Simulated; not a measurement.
wurtzite ZnS, (11-20) cell, strained to ZnSe (ZnS held in this type, which need not be the stable form; held in plane at the lattice of ZnSe): strain +5.26 and +5.41 % in plane, -3.25 % along the normal after relaxing.

```yaml
crystal:
  lattice:
    - [7.01030, 0.00000, 0.00000]
    - [0.00000, 6.64665, 0.00000]
    - [0.00000, 0.00000, 3.72000]
  atoms:
    - { symbol: Zn, position: [0.00033, 0.00302, 0.00000] }
    - { symbol: S, position: [0.99144, 0.37298, 0.00000] }
    - { symbol: Zn, position: [0.66633, 0.50302, 0.00000] }
    - { symbol: S, position: [0.67523, 0.87298, 0.00000] }
    - { symbol: Zn, position: [0.50033, 0.00302, 0.50000] }
    - { symbol: S, position: [0.49144, 0.37298, 0.50000] }
    - { symbol: Zn, position: [0.16633, 0.50302, 0.50000] }
    - { symbol: S, position: [0.17523, 0.87298, 0.50000] }
```

Methods: PBE (plane waves to 420 eV, PAW); r2SCAN (plane waves to 500 eV, PAW); HSE06 (plane waves to 420 eV, PAW). Geometries and values that name no level are of the first. Scalar-relativistic, without spin–orbit coupling; PBE gaps are too small against experiment. Its k-point mesh 5×5×8, Fermi–Dirac width 0.01 eV. HSE06 ran on meshes of its own (3×3×5); its edges and gaps are taken over the mesh and over extra points off it, mostly where PBE has its edges.

All levels ran on one geometry.

```tsv
level	mesh	gap (eV)	valence edge over the mean potential (eV)	conduction edge (eV)
PBE	5×5×8	1.40	1.82	3.23
r2SCAN	5×5×8	1.92	1.55	3.48
HSE06	3×3×5	[?]	[?]	[?]
```

Problem. What belongs in the gaps?

Solution. 
- HSE06, gap (eV): 2.56
- HSE06, valence edge over the mean potential (eV): 1.13
- HSE06, conduction edge (eV): 3.69
